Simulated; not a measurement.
Si: response to strain

Take Si in the diamond structure (space group Fd-3m, No. 227; a = 5.444 Å) as the base. Axes: x, y, z lie along the cube axes.

Strains are applied to the cell and any free atomic positions relax; under biaxial strain the out-of-plane vector relaxes too.

Computed with r2SCAN, no spin-orbit coupling.

Candidates:
(a) biaxial strain −1.74 %, plane normal [001], relaxed out of plane
(b) biaxial strain +3.26 %, plane normal [110], relaxed out of plane
(c) biaxial strain −1.04 %, plane normal [001], relaxed out of plane
(d) biaxial strain +2.84 %, plane normal [111], relaxed out of plane
(e) tensor shear ε_xz = −0.50 %

For the base:

The band gap comes out as 0.78 eV.

**Question.** Order them by band gap, lowest first.

**Answer.** (b) biaxial strain +3.26 %, plane normal [110], relaxed out of plane (0.54 eV), (a) biaxial strain −1.74 %, plane normal [001], relaxed out of plane (0.56 eV), (d) biaxial strain +2.84 %, plane normal [111], relaxed out of plane (0.59 eV), (c) biaxial strain −1.04 %, plane normal [001], relaxed out of plane (0.65 eV), (e) tensor shear ε_xz = −0.50 % (0.72 eV)

A biaxial case was relaxed in a doubled cell and then solved in the primitive one. Whether these cells are dynamically stable was not tested.
